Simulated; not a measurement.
Cost and result by functional for the adsorption energy of Cl on the 1x1 (101) surface of anatase TiO2 (cut with top plane O), one in a 2x1 cell, started at the site 'top O #2', in the program (plane waves, PAW). Single points on the PBE structure, on one kind of machine; costs are rough ratios of the slab run's core time (references not counted) to the cheapest single point. r2SCAN's cost holds its higher cutoff (500 against 420 eV). Differences are taken against r2SCAN for comparison alone: no measured value is at hand, so the table doesn't rank accuracy. The points keep PBE's geometry, so the relaxation of a polaron and the settling of charge on one site are left out.

Model: 37-atom slab, 9.4 Å thick at the start under the adsorbate (thin: gaps and levels are the slab's own), 3x4x1 mesh, Fermi-Dirac 0.01 eV, dipole correction, 14 atoms held, the rest relaxed; no symmetry held; spin-polarised, ending with about 1.0 μB a cell; orders that need a larger cell were not tried, no spin-orbit, no U, no dispersion correction. At the end Cl's nearest surface atoms are an O at 2.42 Å and a Ti at 2.57 Å, and the unpaired spin is shared between Cl (0.48 μB) and that O (0.30 μB). In PBE it is, or lies within 0.03 eV of, the lowest of the starts that converged. These notes are the PBE run's. r2SCAN: The program's check for a lower electronic state was not made. Adsorption energies are against ½ Cl2(g). A negative adsorption energy means that the adsorbate is more stable on the surface than in its reference.

```tsv
functional	relative cost	adsorption energy (eV)	less r2SCAN (eV)
RPBE	1	1.03	0.29
r2SCAN	1	0.74	0.00
PBE (the relaxed run's value)	–	0.91	0.17
```

The values span 0.29 eV, while the single points' costs differ by a factor of roughly 1. Differences are of unrounded values.

The program is a quantum-chemistry and plane-wave code.
